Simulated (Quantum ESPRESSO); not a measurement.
# Input and output of a self-consistent single point for Ga₂HgTe₄ (I-4, 7 atoms in the cell) (Quantum ESPRESSO)

Computed with PBEsol, GBRV 1.5 ultrasoft (PBESOL) pseudopotentials (plane waves; Quantum ESPRESSO).

The input file:

```fortran
&CONTROL
  calculation = 'scf',
  prefix = 'ga2hgte4',
  outdir = './tmp/',
  pseudo_dir = './',
  tprnfor = .true.,
  tstress = .true.,
/
&SYSTEM
  ibrav = 0,
  nat = 7,
  ntyp = 3,
  ecutwfc = 50,
  ecutrho = 250,
  occupations = 'smearing',
  smearing = 'fermi-dirac',
  degauss = 0.000734986,
/
&ELECTRONS
  conv_thr = 1.0d-9,
  mixing_beta = 0.7,
/
ATOMIC_SPECIES
Ga    69.7230  ga_pbesol_v1.4.uspp.F.UPF
Hg   200.5920  hg_pbesol_v1.uspp.F.UPF
Te   127.6000  te_pbesol_v1.uspp.F.UPF
ATOMIC_POSITIONS {crystal}
Ga    0.50000000    0.50000000    0.00000000
Ga    0.25000000    0.75000000    0.50000000
Hg    0.00000000    0.00000000    0.00000000
Te    0.60794000    0.13692000    0.02048000
Te    0.86308000    0.88356000    0.47102000
Te    0.11644000    0.58746000    0.97952000
Te    0.41254000    0.39206000    0.52898000
K_POINTS {automatic}
3 3 3  0 0 0
CELL_PARAMETERS {angstrom}
  -3.10161000     3.10161000     5.95895500
   3.10161000    -3.10161000     5.95895500
   3.10161000     3.10161000    -5.95895500
```

Output (repeated stretches shortened):

```
     Message from routine setup:
     using ibrav=0 with symmetry is DISCOURAGED, use correct ibrav instead
     G-vector sticks info
     --------------------
     sticks:   dense  smooth     PW     G-vecs:    dense   smooth      PW
     Sum        3717    2979    833               103297    73967   10919

     bravais-lattice index     =            0
     lattice parameter (alat)  =      13.9826  a.u.
     unit-cell volume          =    1547.3946 (a.u.)^3
     number of atoms/cell      =            7
     number of atomic types    =            3
     number of electrons       =        74.00
     number of Kohn-Sham states=           44
     kinetic-energy cutoff     =      50.0000  Ry
     charge density cutoff     =     250.0000  Ry
     scf convergence threshold =      1.0E-09
     mixing beta               =       0.7000
     number of iterations used =            8  plain     mixing
     Exchange-correlation= SLA  PW   PSX  PSC
                           (   1   4  10   8   0   0   0)

     crystal axes: (cart. coord. in units of alat)
               a(1) = (  -0.419178   0.419178   0.805344 )
               a(2) = (   0.419178  -0.419178   0.805344 )
               a(3) = (   0.419178   0.419178  -0.805344 )

     reciprocal axes: (cart. coord. in units 2 pi/alat)
               b(1) = (  0.000000  1.192810  0.620853 )
               b(2) = (  1.192810  0.000000  0.620853 )
               b(3) = (  1.192810  1.192810  0.000000 )

     ./ga_pbesol_v1.4.uspp.F.UPF
     Pseudo is Ultrasoft + core correction, Zval = 19.0
     Using radial grid of  871 points,  6 beta functions with:
     Q(r) pseudized with  8 coefficients,  rinner =    1.250   1.250   1.250
                                                       1.250   1.250

     ./hg_pbesol_v1.uspp.F.UPF
     Pseudo is Ultrasoft + core correction, Zval = 12.0
     Using radial grid of  985 points,  6 beta functions with:
     Q(r) pseudized with  8 coefficients,  rinner =    2.000   2.000   2.000
                                                       2.000   2.000

     ./te_pbesol_v1.uspp.F.UPF
     Pseudo is Ultrasoft + core correction, Zval =  6.0
     Using radial grid of  891 points,  5 beta functions with:
     Q(r) pseudized with  6 coefficients,  rinner =    1.800   1.800   1.800
                                                       1.800   1.800

     atomic species   valence    mass     pseudopotential
     Ga               19.00    69.72300     Ga( 1.00)
     Hg               12.00   200.59200     Hg( 1.00)
     Te                6.00   127.60000     Te( 1.00)

      4 Sym. Ops. (no inversion) found

   Cartesian axes

     site n.     atom                  positions (alat units)
         1        Ga     tau(   1) = (   0.0000000   0.0000000   0.8053442  )
         2        Ga     tau(   2) = (   0.4191782  -0.0000000   0.4026721  )
         3        Hg     tau(   3) = (   0.0000000   0.0000000   0.0000000  )
         4        Te     tau(   4) = (  -0.1888565   0.2060261   0.5833753  )
         5        Te     tau(   5) = (   0.2060261   0.1888565   1.0273132  )
         6        Te     tau(   6) = (   0.6080347   0.2131521  -0.2219690  )
         7        Te     tau(   7) = (   0.2131521   0.2303216   0.2219690  )

     number of k points=     6  Fermi-Dirac smearing, width (Ry)=  0.0007
                       cart. coord. in units 2pi/alat
        k(    1) = (   0.0000000   0.0000000   0.0000000), wk =   0.0740741
        k(    2) = (   0.3976034   0.3976034   0.0000000), wk =   0.2962963
        k(    3) = (   0.3976034   0.0000000   0.2069508), wk =   0.5925926
        k(    4) = (   0.7952068   0.3976034   0.2069508), wk =   0.5925926
        k(    5) = (  -0.0000000  -0.0000000   0.4139017), wk =   0.1481481
        k(    6) = (  -0.0000000   0.7952068  -0.0000000), wk =   0.2962963

     Dense  grid:   103297 G-vectors     FFT dimensions: (  72,  72,  72)

     Smooth grid:    73967 G-vectors     FFT dimensions: (  64,  64,  64)

     Initial potential from superposition of free atoms

     starting charge      71.9991, renormalised to      74.0000

     Self-consistent Calculation

     iteration #  1     ecut=    50.00 Ry     beta= 0.70
     Davidson diagonalization with overlap
     ethr =  1.00E-02,  avg # of iterations =  3.0

     total energy              =   -1041.23033953 Ry
     estimated scf accuracy    <       3.89789232 Ry

     iteration #  2     ecut=    50.00 Ry     beta= 0.70
     Davidson diagonalization with overlap
     ethr =  5.27E-03,  avg # of iterations =  2.0

     total energy              =   -1042.67061619 Ry
     estimated scf accuracy    <       3.87759444 Ry

     iteration #  3     ecut=    50.00 Ry     beta= 0.70
     Davidson diagonalization with overlap
     ethr =  5.24E-03,  avg # of iterations =  2.0

     total energy              =   -1043.35746625 Ry
     estimated scf accuracy    <       0.08852387 Ry

   [... 7 blocks of this kind left out ...]

     iteration # 11     ecut=    50.00 Ry     beta= 0.70
     Davidson diagonalization with overlap
     ethr =  1.23E-11,  avg # of iterations =  4.8

     total energy              =   -1043.37534807 Ry
     estimated scf accuracy    <          1.6E-09 Ry

     iteration # 12     ecut=    50.00 Ry     beta= 0.70
     Davidson diagonalization with overlap
     ethr =  2.16E-12,  avg # of iterations =  2.5

     End of self-consistent calculation

          k = 0.0000 0.0000 0.0000 (  9245 PWs)   bands (ev):

   -88.9466 -88.9466 -88.9419 -88.9164 -88.9164 -88.9153  -9.5519  -9.5309
    -9.5309  -9.4849  -9.4849  -9.4811  -9.4726  -9.4582  -9.4404  -9.4323
    -6.7031  -5.2116  -5.2116  -5.1490  -1.6495  -1.2764  -1.2346  -1.2346
    -1.2162  -1.0279  -0.3013   1.4641   1.8892   2.1459   2.1459   2.9107
     3.4263   3.4263   5.0423   5.2405   5.2405   5.9062   6.8999   7.6474
     8.7020   9.0421   9.0421   9.2468

          k = 0.3976 0.3976 0.0000 (  9228 PWs)   bands (ev):

   -88.9466 -88.9466 -88.9419 -88.9165 -88.9164 -88.9153  -9.5570  -9.5255
    -9.5210  -9.4978  -9.4926  -9.4772  -9.4716  -9.4570  -9.4406  -9.4318
    -6.2341  -5.5658  -5.4472  -5.2518  -1.4422  -1.3630  -1.2549  -1.2447
    -1.1877  -0.9516  -0.3648   0.7461   1.9413   2.4495   2.9450   3.2615
     3.5810   3.8513   4.0694   4.5646   4.9421   7.0374   7.1207   7.4955
     9.0207   9.2600   9.4207   9.6409

   [... 4 blocks of this kind left out ...]

     the Fermi energy is     5.5881 ev

!    total energy              =   -1043.37534807 Ry
     estimated scf accuracy    <          9.5E-11 Ry
     smearing contrib. (-TS)   =      -0.00000000 Ry
     internal energy E=F+TS    =   -1043.37534807 Ry

     The total energy is F=E-TS. E is the sum of the following terms:
     one-electron contribution =    -961.38067129 Ry
     hartree contribution      =     508.57990646 Ry
     xc contribution           =    -192.00110682 Ry
     ewald contribution        =    -398.57347641 Ry

     convergence has been achieved in  12 iterations

     Forces acting on atoms (cartesian axes, Ry/au):

     atom    1 type  1   force =    -0.00000000   -0.00000000    0.00000000
     atom    2 type  1   force =    -0.00000000    0.00000000   -0.00000000
     atom    3 type  2   force =    -0.00000000   -0.00000000    0.00000000
     atom    4 type  3   force =     0.00116980    0.00342724   -0.00241964
     atom    5 type  3   force =     0.00342724   -0.00116980    0.00241964
     atom    6 type  3   force =    -0.00116980   -0.00342724   -0.00241964
     atom    7 type  3   force =    -0.00342724    0.00116980    0.00241964

     Total force =     0.008711     Total SCF correction =     0.000013

          total   stress  (Ry/bohr**3)                   (kbar)     P=       -8.82
  -0.00005714   0.00000000  -0.00000000           -8.41        0.00       -0.00
  -0.00000000  -0.00005714  -0.00000000           -0.00       -8.41       -0.00
  -0.00000000  -0.00000000  -0.00006555           -0.00       -0.00       -9.64

   JOB DONE.
```

The run converged in 12 iterations.

The starting cell comes from a database of computed structures (which also holds hypothetical and non-ambient phases and stackings), without a prior relaxation at this level.

Cost on one core of a shared machine: roughly 90 s.
